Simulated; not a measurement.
# Ir: energy against volume

Ir (fcc, Fm-3m, 14.058 Å³/atom and stress up to 0.01 GPa in the relaxed cell, cube axes along x, y and z) under an equal strain ε along all three axes. PBEsol in a plane-wave DFT program (PAW, default set), 420 eV, 29×29×29 Γ-centred mesh, Fermi-Dirac smearing 0.10 eV.

Here V stands for volume and E for E less E0.

| volume (Å³/atom) | E less E0 (meV/atom) | pressure (GPa) |
|---|---|---|
| 13.2308 | 64.52 | 27.20 |
| 13.4344 | 35.24 | 19.59 |
| 13.6400 | 15.06 | 12.54 |
| 13.8477 | 3.48 | 6.02 |
| 14.0575 | 0.00 | 0.00 |
| 14.2695 | 4.14 | -5.55 |
| 14.4835 | 15.45 | -10.67 |
| 14.6997 | 33.50 | -15.37 |
| 14.9180 | 57.89 | -19.69 |
| 15.3611 | ? | ? |

Fit E of the 9 rows that show it with the third-order Birch-Murnaghan form, a cubic in V^(-2/3). With u = V^(-2/3) - 0.172, the rows have u = 0.006762, 0.004952, 0.003169, 0.001413, -0.000317, -0.002021, -0.003700, -0.005354, -0.006984. Least squares gives E = 0.057 + 585.13·u + 1296856·u² + 3917844·u³. Residuals (row less fit): -0.003, 0.008, 0.000, -0.004, -0.002, 0.001, 0.002, 0.002, -0.002; standard error 0.005 (degrees of freedom: 5). Its minimum lies at u = -0.000226, so V0 = (0.171774)^(-3/2) = 14.05. There d²E/du² = 2588000 and d³E/du³ = 2.351e7, so B0 = (4/9) × 14.05^(-7/3) × 2588000 × 0.160218 = 387 GPa (the last factor turns the table's units into GPa), and B0' = 4 + (2/3) × 0.171774 × (2.351e7)/2588000 = 5.0. B0' rests on the cubic coefficient alone and has a standard error well below 0.1 from these residuals.

**Question.** Estimate the missing E (V = 15.3611); what did the run itself give?

**Answer.** u = -0.010173, so E = 0.057 + 585.13 × (-0.010173) + 1296856 × (-0.010173)² + 3917844 × (-0.010173)³ = 124.191 meV/atom. The calculation gives 124.10 meV/atom, 0.091 meV/atom below the prediction (0.1 % of the range of E in the table). The row lies outside the fitted rows, so this is an extrapolation. The scatter of the fitted rows lies at the last printed digit.

In a metal these values are sensitive to mesh and smearing; energies are taken to zero smearing, stresses follow the free energy. The runs aren't spin-polarised. Spin-orbit coupling is left out, which can shift these values for the heavy elements here. Other structures, which can take over under pressure, weren't tried. The same form fitted to the pressure column gives B0' = 5.0; series where the two differ by over 0.4 aren't shown. Rows are the converged runs of the series near zero and its far end, less any whose ions stayed unrelaxed beside relaxed ones; series whose fitted rows scatter by over a few per cent of the range, as at a crossing or softening among them, aren't shown in this form.
